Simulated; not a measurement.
**A computed series for PbTiO3: pressure series**

Base system: PbTiO3 (space group P4mm, No. 99; a = 3.839 Å, c = 4.781 Å).

Cell and atoms are relaxed at each pressure.

Computed with PBE, PAW, 420 eV (no spin-orbit coupling).

Candidates:
(a) pressure 45 GPa
(b) pressure 9 GPa
(c) pressure −1 GPa

Before the change:

| Item | Result |
|---|---|
| Band gap | 1.97 eV |

Q: Order them by band gap, lowest first.

A: (a) pressure 45 GPa (1.31 eV), (b) pressure 9 GPa (1.67 eV), (c) pressure −1 GPa (2.02 eV)

From pressure 9 GPa on, the axis ratios lie over 15 % from the base's, so the cell there is far from its starting form. With Pb present, leaving out spin-orbit coupling can change the band edges. Load acts through the strain it causes; cell and atoms are relaxed under it. Stability against distortions was not tested. No other phases were tried under pressure. All final runs are without spin polarisation.
